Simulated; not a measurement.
Band offsets of GaAs less GaP at a (10-10) junction, both in the wurtzite type (GaP and GaAs held in this type, which need not be the stable form) on the lattice of GaP, plain interfaces, from a 4/4 superlattice relaxed at PBE. r2SCAN ran on that geometry too; HSE06 ran only on the bulk cells of GaP and strained GaAs, as relaxed at PBE, on coarser meshes.

Values marked by level come from PBE (plane waves to 420 eV, PAW); r2SCAN (plane waves to 500 eV, PAW); HSE06 (plane waves to 420 eV, PAW). Geometries and values that name no level are of the first. Scalar-relativistic, without spin–orbit coupling; PBE gaps are too small against experiment. Its k-point mesh 8×5×1, Fermi–Dirac width 0.01 eV. HSE06 ran on meshes of its own (5×3×3); its edges and gaps are taken over the mesh and over extra points off it, mostly where PBE has its edges.

```json
[
 {"level": "PBE", "valence offset (eV)": "+0.61", "conduction offset (eV)": "–", "alignment": "–"},
 {"level": "r2SCAN", "valence offset (eV)": "+0.62", "conduction offset (eV)": "-0.54", "alignment": "type I"},
 {"level": "HSE06 edges, PBE line-up", "valence offset (eV)": "?", "conduction offset (eV)": "?", "alignment": "?"}
]
```

Complete the blanks.


- HSE06 edges, PBE line-up, valence offset (eV): +0.65
- HSE06 edges, PBE line-up, conduction offset (eV): -0.60
- HSE06 edges, PBE line-up, alignment: type I

Against the last row, PBE's valence offset differs by -0.04 eV (PBE less that row).
